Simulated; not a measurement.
Crystal: GeO$_{2}$ (P4_2/mnm, rutile, 6 atoms a cell, 9.3 Å³ an atom); both levels run on this one cell.

Complex bands along the normal of (001) by the program (plane waves, PAW, no spin-orbit coupling). r2SCAN gives a gap of 2.45 eV and a slowest mid-gap decay of 0.226 1/Å.

Question: What does PBE give on the same cell, and what does that do to the current through 2 nm?

Answer: Gap 1.74 eV, κ = 0.191 1/Å. The mid-gap transmission through 2 nm changes by exp(2 × 20 × (0.226 − 0.191)) = a factor of 4.1 against r2SCAN.

The program is a quantum-chemistry and plane-wave code.
